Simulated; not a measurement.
Take a 12-atom supercell of Mg2Sn (space group Fm-3m, No. 225; a = 6.816 Å) at its relaxed geometry as the base.

(Cell as relaxed with PBE.)

Levels (PAW): PBE (420 eV, scalar-relativistic without spin-orbit coupling); PBEsol (420 eV, no SOC).

Each level relaxes its own structure.

The change: a neutral Sn interstitial (started 2.66 Å from the nearest host atom), atoms relaxed at fixed cell, starting from a slightly rattled geometry.

```tsv
quantity	PBE	PBEsol
final site of the added atom	8 Mg at 3.01 Å and 6 Sn at 3.40–3.41 Å	[?]
pressure	3.5 GPa	[?]
largest displacement of a host atom from its site in the perfect cell	0.06 Å	[?]
```

Task: Given the PBE results, estimate those of PBEsol.

Result: 
- final site of the added atom, PBEsol: 8 Mg at 2.98 Å and 6 Sn at 3.37–3.38 Å
- pressure, PBEsol: 3.6 GPa
- largest displacement of a host atom from its site in the perfect cell, PBEsol: 0.06 Å

Both put the added atom on the same site, with slightly shorter distances in the smaller PBEsol cell; the two also agree on the largest displacement of a host atom from its site in the perfect cell. Neither level is exact; PBEsol is the comparison here, not a measurement.

The cell is small, so the values are those of an ordered compound at a high defect concentration; dilute-limit values will differ.
